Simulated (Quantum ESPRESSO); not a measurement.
Input and output of a self-consistent single point for KNbO3 (P4mm, 5 atoms in the cell) (Quantum ESPRESSO).

Level of theory: PBE, GBRV 1.5 ultrasoft (PBE) pseudopotentials (plane waves; Quantum ESPRESSO 7.5).

The change in words: lattice scaled by 0.98. Reference geometry:
```xyz
5
Lattice="4.0627 0.0000 0.0000 0.0000 4.0627 0.0000 0.0000 0.0000 4.1613" Properties=species:S:1:pos:R:3 pbc="T T T"
K      2.0314     2.0314     2.0804
Nb     0.0000     0.0000     0.0621
O      2.0314     0.0000     4.0536
O      0.0000     2.0314     4.0536
O      0.0000     0.0000     1.9627
```

Reference input (self-consistent single point, DFT, PBE, plane waves, GBRV 1.5 ultrasoft (PBE) pseudopotentials): ecutwfc = 40 Ry; ecutrho = 320 Ry; occupations = fixed; potentials = {K: k_pbe_v1.4.uspp.F.UPF, Nb: nb_pbe_v1.uspp.F.UPF, O: o_pbe_v1.2.uspp.F.UPF}; K_POINTS = automatic 7 7 7 0 0 0; nbnd = 28; conv_thr = 1e-10 Ry; mixing_beta = 0.7. This run's input differs from it in these lines:

```diff
@@ -34,5 +34,5 @@
 CELL_PARAMETERS angstrom
-   4.0627310000     0.0000000000     0.0000000000
-   0.0000000000     4.0627310000     0.0000000000
-   0.0000000000     0.0000000000     4.1612580000
+   3.9814760000     0.0000000000     0.0000000000
+   0.0000000000     3.9814760000     0.0000000000
+   0.0000000000     0.0000000000     4.0780330000
```

The program printed (abridged):

```
     Self-consistent Calculation

     iteration #  1     ecut=    40.00 Ry     beta= 0.70

     total energy              =    -271.05495348 Ry
     estimated scf accuracy    <       2.38180346 Ry

     iteration #  2     ecut=    40.00 Ry     beta= 0.70

     total energy              =    -270.05404974 Ry
     estimated scf accuracy    <      11.46063010 Ry

     iteration #  3     ecut=    40.00 Ry     beta= 0.70

     total energy              =    -272.33593987 Ry
     estimated scf accuracy    <       0.27850785 Ry

   [... 9 blocks of this kind left out ...]

     iteration # 13     ecut=    40.00 Ry     beta= 0.70

     total energy              =    -272.31075458 Ry
     estimated scf accuracy    <          4.0E-10 Ry

     iteration # 14     ecut=    40.00 Ry     beta= 0.70
     End of self-consistent calculation

     highest occupied, lowest unoccupied level (ev):     8.3525   10.0518

!    total energy              =    -272.31075458 Ry
     estimated scf accuracy    <          2.3E-11 Ry

     convergence has been achieved in  14 iterations

     Forces acting on atoms (cartesian axes, Ry/au):

     atom    1 type  1   force =     0.00000000    0.00000000   -0.00087891
     atom    2 type  2   force =     0.00000000    0.00000000    0.00003803
     atom    3 type  3   force =     0.00000000    0.00000000    0.00101443
     atom    4 type  3   force =     0.00000000    0.00000000    0.00101443
     atom    5 type  3   force =     0.00000000    0.00000000   -0.00118798

     Total force =     0.002060     Total SCF correction =     0.000003

          total   stress  (Ry/bohr**3)                   (kbar)     P=       33.56
   0.00022193   0.00000000   0.00000000           32.65        0.00        0.00
   0.00000000   0.00022193   0.00000000            0.00       32.65        0.00
   0.00000000   0.00000000   0.00024046            0.00        0.00       35.37

   JOB DONE.
```

The run converged in 14 iterations. Against the reference run the free energy drops by 6.1 meV/atom, the pressure goes from -6.62 to 3.36 GPa, the largest force goes from 0.817 to 0.031 eV/Å and the gap on the mesh goes from 1.563 to 1.699 eV. The full log also holds: “c_bands:  1 eigenvalues not converged”.

The starting cell comes from a database of computed structures (which also holds hypothetical and non-ambient phases and stackings), without a prior relaxation at this level. Its lattice was rescaled by a random factor within 2.5 % of one. For this run, on top of that: lattice scaled by 0.98. With a pressure of about 3 GPa the cell is away from its equilibrium volume at this level.

Cost on one core of a shared machine: roughly 60 s.
